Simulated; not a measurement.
A bare Nb wire along [100], 21 atoms a period, stretched and compressed along its axis from its relaxed period of 3.215 Å, atoms relaxed at each length.

Computed with PBE (plane waves to 420 eV, PAW). Mesh 1×1×20. No spin polarisation, so a magnetic state wasn't tested. Periodic along z alone, with about 11 Å of vacuum beside it. An idealised model, cut from the bulk lattice. It keeps the symmetry and period of its start, so it need not be a minimum against all distortions. Values not marked SOC lack spin–orbit coupling. Buckling under compression is shut out by symmetry and the short period. Energies are free energies at a Fermi–Dirac width of 0.05 eV, from the unstrained cell.

```json
[
 {"strain (%)": "-3.0", "energy (meV a period)": "(withheld)", "axial force (nN)": "(withheld)"},
 {"strain (%)": "-1.5", "energy (meV a period)": "+26", "axial force (nN)": "-1.81"},
 {"strain (%)": "0.0", "energy (meV a period)": "0", "axial force (nN)": "+0.04"},
 {"strain (%)": "+1.5", "energy (meV a period)": "(withheld)", "axial force (nN)": "(withheld)"},
 {"strain (%)": "+3.0", "energy (meV a period)": "+144", "axial force (nN)": "+5.00"},
 {"strain (%)": "+6.0", "energy (meV a period)": "+595", "axial force (nN)": "+9.73"}
]
```

**Question.** Complete the blanks.

**Answer.** 
- -3.0, energy (meV a period): +124
- -3.0, axial force (nN): -4.92
- +1.5, energy (meV a period): +34
- +1.5, axial force (nN): +2.33
